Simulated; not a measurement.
Starting structure for a constructed model of the (100) surface of fcc Ir, a layer of Mo in place of the second plane (bottom of the slab: a bare face, its two planes held).

```yaml
crystal:
  lattice:
    - [2.73720, 0.00000, 0.00000]
    - [0.00000, 2.73720, 0.00000]
    - [0.00000, 0.00000, 26.00000]
  atoms:
    - { symbol: Ir, position: [0.50000, 0.50000, 0.31090] }
    - { symbol: Ir, position: [0.00000, 0.00000, 0.38534] }
    - { symbol: Ir, position: [0.50000, 0.50000, 0.45978] }
    - { symbol: Ir, position: [0.00000, 0.00000, 0.53422] }
    - { symbol: Mo, position: [0.50000, 0.50000, 0.61166] }
    - { symbol: Ir, position: [0.00000, 0.00000, 0.68910] }
```

Calculation: PBE (plane waves to 420 eV, PAW).

Slab: 6 atoms, 9.8 Å thick at the start (thin: gaps and levels are the slab's own); k 14x14x1, smearing 0.1 eV, dipole-corrected; 2 atoms held, the rest relaxed; start symmetry kept, larger cells not searched; no spin, no spin-orbit, no U. Held atoms (counted from 1): 1, 2.

Which atoms move most when this structure relaxes, how far, and what energy is gained?

the energy falls by 0.18 eV. It is one candidate, not shown to be the stable structure of the face. Moves over a fifth of the largest (Å, atoms counted from 1):

```json
[
 {"atom": "Ir6", "Δx": "0.00", "Δy": "0.00", "Δz": "-0.21"}
]
```

Path of the relaxation:

| step | E − E_final (eV) | largest force component (eV/Å) |
|---|---|---|
| 1 | 0.181 | 1.545 |
| 2 | 0.067 | 1.118 |
| 3 | 0.005 | 0.195 |
| 4 | 0.000 | 0.049 |
| 5 | 0.000 | 0.015 |
